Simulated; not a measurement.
## Defect calculation: H interstitial in metastable 2H silicon carbide

Computed with PBE, PAW (plane waves to 420 eV). Cell: 96 sites, 3×2×2; final energies on a 2×2×2 shifted mesh. Site at the start: void with 3C3Si nearest. Finite-size correction: monopole term and site-potential alignment. Dielectric constants: PBE linear response of the host. Host gap at this level: 2.31 eV. Finite-size and sampling errors can reach tenths of an eV here. PBE underestimates the host's gap, which shifts levels and can delocalise carriers. Spin–orbit coupling is left out. Each state is the lowest found from its start.

Formation energies E_f are given with the Fermi level at the valence-band maximum. Chemical conditions: C-rich (Δμ(H) = -0.32 eV, bounded by CH4 molecule; only phases computed here count, gases as isolated molecules at 0 K); Si-rich (Δμ(H) = -0.22 eV, bounded by CH4 molecule; only phases computed here count, gases as isolated molecules at 0 K). Reference phases: H: H2 molecule in a box.

The name describes the start; the neighbours show where the added atom ended.

```
charge         moment (μB)  largest move off a lattice site (Å)                 neighbours of the added atom at the end (Å)  image correction with alignment (eV)  E_f, C-rich (eV)  E_f, Si-rich (eV)
------  ------------------  -----------------------------------  ----------------------------------------------------------  ------------------------------------  ----------------  -----------------
+1      not spin-polarised                                 0.12  C 1.12, Si 1.91, Si 1.92, Si 2.13, C 2.17, C 2.18, Si 2.58                                  0.21              1.51               1.41
0                      1.0                                 0.03           Si 1.92, Si 1.92, Si 1.92, C 2.13, C 2.13, C 2.13                                  0.00              3.13               3.03
−1      not spin-polarised                                 0.12                                   Si 1.78, Si 1.78, Si 1.78                                  0.17              3.85               3.75
```

No other site or start that was run ended lower by more than 0.1 eV.

Transition levels above the valence-band maximum: ε(+1/0) = 1.62 eV; ε(0/−1) = 0.72 eV. On the lower envelope of the bound states, inside the gap: (+1/−1) at 1.17 eV; the others aren't thermodynamic.

Flagged in the runs: a host whose relaxation on this sampling wasn't shown to rest.
